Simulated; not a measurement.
# Si: response to strain

Base system: Si (space group P6_3/mmc, No. 194; a = 3.8512 Å, c = 6.3651 Å; a cell from a computed database, its experimental status unchecked).

Strains are applied to the cell and any free atomic positions relax.

Level of theory: Kohn–Sham DFT with the PBE functional, run with PAW and 420 eV plane waves, scalar-relativistic without spin-orbit coupling, earlier PAW set.

```tsv
isotropic strain (%)	band gap (eV)
-1.06	0.38
0	0.45
0.92	?
2.72	0.61
```

### Question
Fit E_g = E₀ + Dε (ε in %) to the rows shown and predict the withheld row.

### Answer
Least squares on the printed values gives E₀ = 0.45 eV, D = 60.4 meV per % of strain (largest residual 0.00 eV); this predicts 0.50 eV, and the run gives 0.51 eV, in agreement.

Stability against distortions was not tested. This is not the structure that Si has at room temperature and ambient pressure.
